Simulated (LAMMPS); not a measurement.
LAMMPS 22 Jul 2025, classical MD, Tersoff (Si.tersoff): Si, 1728 atoms.

```json
{
  "task": "MD, nve",
  "potential": "Tersoff, Si.tersoff",
  "copies_of_the_repeat_unit": "6×6×6",
  "shape (slab and sphere leave vacuum in the box)": "bulk",
  "steps": "2000",
  "timestep": "1 fs",
  "thermo": "50",
  "newton": "on (default)",
  "atom_modify sort (bins of 2 Å where set)": "1000 (default)",
  "comm_style": "brick (default)",
  "box": "32.6 × 32.6 × 32.6 Å",
  "start": "generated diamond lattice, warmed in an untimed run"
}
```

All runs start from one configuration, warmed at this fixed volume for 1000 steps under a thermostat at 300 K. The run at a skin of 2 Å has a mean temperature of 293 K and a mean pressure of -0.2 GPa.

Each setting ran once; only counts and results are compared.

With neigh_modify every 1 delay 0 check yes, skins of 0.1, 0.3, 0.5, 1, 1.5, 2, 3 Å were run. Further schedules:
- skin 1 Å, every 10 delay 0 check yes
- skin 2 Å, every 10 delay 0 check yes
- skin 0.3 Å, every 20 delay 0 check no
- skin 0.3 Å, every 10 delay 0 check yes
- skin 1 Å, every 1 delay 10 check yes
- skin 0.3 Å, every 1 delay 10 check yes
- skin 1 Å, every 20 delay 0 check no

A schedule rebuilds too seldom if it shows a dangerous build, rebuilds less often than the check at every step does at that skin, or fails.

Problem. Which schedules can miss pairs here, and how do rebuilds depend on the skin?

Solution. With the check at every step the rebuilds are 445 at 0.1 Å, 157 at 0.3 Å, 89 at 0.5 Å, 29 at 1 Å, 16 at 1.5 Å, 0 at 2 Å, 0 at 3 Å. Too seldom: skin 1 Å, every 10 delay 0 check yes (only just, 28 rebuilds against 29, with no dangerous build); skin 0.3 Å, every 20 delay 0 check no; skin 0.3 Å, every 10 delay 0 check yes; skin 0.3 Å, every 1 delay 10 check yes.

```
setting                                 rebuilds  dangerous builds  list entries an atom  change of the total energy (meV/atom)
--------------------------------------  --------  ----------------  --------------------  -------------------------------------
skin 0.1 Å, every 1 delay 0 check yes        445                 —                  4.00                                +0.0013
skin 0.3 Å, every 1 delay 0 check yes        157                 —                  4.05                                +0.0013
skin 0.5 Å, every 1 delay 0 check yes         89                 —                  5.56                                +0.0013
skin 1 Å, every 1 delay 0 check yes           29                 —                  16.2                                +0.0013
skin 1.5 Å, every 1 delay 0 check yes         16                 —                  26.8                                +0.0013
skin 2 Å, every 1 delay 0 check yes            0                 —                  28.3                                +0.0013
skin 3 Å, every 1 delay 0 check yes            0                 —                  45.7                                +0.0013
skin 1 Å, every 10 delay 0 check yes          28                 0                  16.2                                +0.0013
skin 2 Å, every 10 delay 0 check yes           0                 0                  28.3                                +0.0013
skin 0.3 Å, every 20 delay 0 check no        100       not counted                  4.05                                +0.0013
skin 0.3 Å, every 10 delay 0 check yes       102                 4                  4.05                                +0.0013
skin 1 Å, every 1 delay 10 check yes          29                 0                  16.2                                +0.0013
skin 0.3 Å, every 1 delay 10 check yes       157                 5                  4.05                                +0.0013
skin 1 Å, every 20 delay 0 check no          100       not counted                  16.2                                +0.0013
```

Where the energy changes as in the checked runs, the late rebuilds cost nothing that shows in this run. List entries are as LAMMPS prints them (Ave neighs/atom).
